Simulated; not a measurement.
## (GaAs)1/(CdS)7 wurtzite (11-20) superlattice on GaAs (GaAs held in this type, which need not be the stable form)

A (11-20) superlattice of 1 layers of GaAs and 7 of CdS (both in the wurtzite type), in-plane lattice that of GaAs; the cell holds Ga2As2Cd14S14 (GaAs held in this type, which need not be the stable form).

Level of theory: PBE (plane waves to 420 eV, PAW). Spin–orbit coupling is left out; PBE gaps are too small against experiment. Its k-point mesh 5×5×2, Fermi–Dirac width 0.01 eV.

```
Property                                                                                         Result
----------------------------------------------------------------------  -------------------------------
period                                                                                          17.16 Å
in-plane lattice vector                                                                         7.013 Å
strain of bulk CdS held on this lattice, in plane and along the normal  -3.51 and -2.27 %, then +3.31 %
PBE gap of the superlattice over the mesh and listed points off it                              0.89 eV
```

```
CELL_PARAMETERS angstrom
      7.01270     0.00000     0.00000
      0.00000     6.67414     0.00000
      0.00000     0.00000    17.15964
ATOMIC_POSITIONS crystal
  Ga 0.99377 0.97992 0.00000
  As 0.99096 0.34338 0.00000
  Ga 0.67290 0.47992 0.00000
  As 0.67570 0.84338 0.00000
  Cd 0.50674 0.99494 0.12038
  S  0.51207 0.38120 0.11639
  Cd 0.15993 0.49494 0.12038
  S  0.15460 0.88120 0.11639
  Cd 0.99507 0.00196 0.24469
  S  0.01497 0.38267 0.24970
  Cd 0.67159 0.50196 0.24469
  S  0.65170 0.88267 0.24970
  Cd 0.49573 0.00414 0.37502
  S  0.51475 0.38509 0.37236
  Cd 0.17094 0.50414 0.37502
  S  0.15192 0.88509 0.37236
  Cd 0.99796 0.00154 0.50000
  S  0.01303 0.38315 0.50000
  Cd 0.66870 0.50154 0.50000
  S  0.65364 0.88315 0.50000
  Cd 0.49573 0.00414 0.62498
  S  0.51475 0.38509 0.62764
  Cd 0.17094 0.50414 0.62498
  S  0.15192 0.88509 0.62764
  Cd 0.99507 0.00196 0.75531
  S  0.01497 0.38267 0.75030
  Cd 0.67159 0.50196 0.75531
  S  0.65170 0.88267 0.75030
  Cd 0.50674 0.99494 0.87962
  S  0.51207 0.38120 0.88361
  Cd 0.15993 0.49494 0.87962
  S  0.15460 0.88120 0.88361
```
